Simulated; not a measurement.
## TiSi (model structure, started from the CoSn type, P6/mmm, No. 191, 6 atoms in the cell): properties by level of theory

```json
[
 {"level (code)": "PBE", "lattice constant a (Å)": "(withheld)", "lattice parameter c (Å)": "4.238", "formation enthalpy (eV/atom)": "-0.193"},
 {"level (code)": "PBEsol", "lattice constant a (Å)": "5.383", "lattice parameter c (Å)": "(withheld)", "formation enthalpy (eV/atom)": "-0.232"},
 {"level (code)": "PBE-D3(BJ)", "lattice constant a (Å)": "5.380", "lattice parameter c (Å)": "4.190", "formation enthalpy (eV/atom)": "-0.186"}
]
```

Question: Fill in the missing entries.

Answer: 
- PBE, lattice constant a (Å): 5.453
- PBEsol, lattice parameter c (Å): 4.218

The program's density-functional and Hartree–Fock values are scalar-relativistic unless marked +SOC, with PAW data made under PBE.

A model structure was made by putting elements into a prototype or built by hand; it is no filed structure, need not be a known phase, and can be a saddle point held by its symmetry.
